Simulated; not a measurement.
# CdS: response to strain

Consider CdS in the zinc blende structure (space group F-43m, No. 216; a = 5.824 Å). Axes: x, y, z lie along the cube axes.

Strains are applied to the cell and any free atomic positions relax; under biaxial strain the out-of-plane vector relaxes too.

Calculations: PBEsol, no spin-orbit coupling.

| biaxial strain, plane normal [001], relaxed out of plane (%) | out-of-plane strain (%) |
|---|---|
| 0 | 0.00 |
| 0.5 | -0.74 |
| 1 | -1.49 |
| 1.5 | -2.26 |
| 2 | -3.03 |
| 2.5 | ? |
| 3 | -4.59 |

Problem. Fit ε⊥ = −νε + γε² (strains in %) to the rows shown and predict the withheld row.

Solution. Least squares on the printed values gives ν = 1.48 (the biaxial Poisson response) and γ = -0.018 (largest residual 0.01 %); this predicts -3.80 %, and the run gives -3.80 %, in agreement.

No phonon test of stability was made.
